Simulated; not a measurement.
## PbF2: response to strain

The parent structure is PbF2 in the fluorite structure (space group Fm-3m, No. 225).

```
CELL_PARAMETERS angstrom
      0.00000     2.94934     2.94934
      2.94934     0.00000     2.94934
      2.94934     2.94934     0.00000
ATOMIC_POSITIONS crystal
  Pb 0.00000 0.00000 0.00000
  F  0.25000 0.25000 0.25000
  F  0.75000 0.75000 0.75000
```

Cartesian axes are those of the cell as printed.

Strains are applied to the cell and any free atomic positions relax; under biaxial strain the out-of-plane vector relaxes too.

All numbers come from Kohn–Sham DFT with the PBEsol functional, run with PAW and 420 eV plane waves, no spin-orbit coupling.

Notes on the quantities. energy relative to the base: free energy F.

| biaxial strain, plane normal [111], relaxed out of plane (%) | energy relative to the base (meV/atom) |
|---|---|
| -2.5 | 6.7 |
| -2.08 | ? |
| -1.67 | 2.9 |
| -1.25 | 1.6 |
| -0.83 | 0.7 |
| -0.42 | 0.2 |
| 0 | 0.0 |

Fit ΔE = Aε² + Bε³ (ε in %) to the rows shown and predict the withheld row.

Least squares on the printed values gives A = 0.980 and B = -0.037 meV/atom (largest residual 0.0 meV/atom); this predicts 4.6 meV/atom, and the run gives 4.6 meV/atom, in agreement.

Whether these cells are dynamically stable was not tested.
